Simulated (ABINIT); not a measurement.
# A series of runs on CaMg2Bi2 (P-3m1, 5 atoms in the cell)

```
Ca(MgBi)2
1.0
    4.75638     0.00000     0.00000
   -2.37819     4.11914     0.00000
    0.00000     0.00000     7.72088
Ca Mg Bi
1 2 2
Direct
  0.00000   0.00000   0.00000
  0.66667   0.33333   0.37234
  0.33333   0.66667   0.62766
  0.33333   0.66667   0.24182
  0.66667   0.33333   0.75818
```

Base run A: PBEsol, PAW (JTH v2.0 PBE PAW, files made for PBE) in ABINIT, self-consistent single point.

Its settings: pseudos = [Ca.GGA_PBE-JTH.xml, Mg.GGA_PBE-JTH.xml, Bi.GGA_PBE-JTH.xml]; ecut = 20 Ha; pawecutdg = 40 Ha; ixc = -116133; occopt = 7; tsmear = 0.05 eV; ngkpt = 6 6 3; nshiftk = 1; shiftk = 0 0 0; potentials = JTH v2.0 PBE PAW; nband = 39; kptopt = 1; nstep = 80; tolvrs = 1e-10.

The starting cell comes from a database of computed structures (which also holds hypothetical and non-ambient phases and stackings), without a prior relaxation at this level. Its lattice was rescaled by a random factor within 2.5 % of one. Spin-orbit coupling is off. The potentials were made for another functional than the one used.

ΔF is the free energy per atom less that of run A. 

These are the values that this program gave, and no reference: the one-centre exchange-correlation terms come from a truncated expansion.

```json
[
 {"run": "A", "ngkpt": "6 6 3", "ΔF (meV/atom)": "0.00", "pressure (GPa)": "-1.04", "largest force (eV/Å)": "0.115", "gap on the mesh (eV)": "0.441", "k-points": "17"},
 {"run": "B", "ngkpt": "3 3 2", "ΔF (meV/atom)": "65.6", "pressure (GPa)": "-0.89", "largest force (eV/Å)": "0.166", "gap on the mesh (eV)": "0.421", "k-points": "6"},
 {"run": "C", "ngkpt": "4 4 2", "ΔF (meV/atom)": "17.2", "pressure (GPa)": "-1.01", "largest force (eV/Å)": "0.128", "gap on the mesh (eV)": "0.433", "k-points": "8"},
 {"run": "D", "ngkpt": "5 5 3", "ΔF (meV/atom)": "4.1", "pressure (GPa)": "-1.04", "largest force (eV/Å)": "0.116", "gap on the mesh (eV)": "0.439", "k-points": "12"}
]
```

Run C against A: The free energy goes up by 17.2 meV/atom, the pressure moves little (-1.04 to -1.01 GPa), the largest force goes from 0.115 to 0.128 eV/Å and the gap on the mesh moves little (0.441 to 0.433 eV).

Run D against A: The free energy rises by 4.1 meV/atom, the pressure stays at -1.04 GPa, the largest force moves little (0.115 to 0.116 eV/Å) and the gap on the mesh hardly changes (0.441 to 0.439 eV).
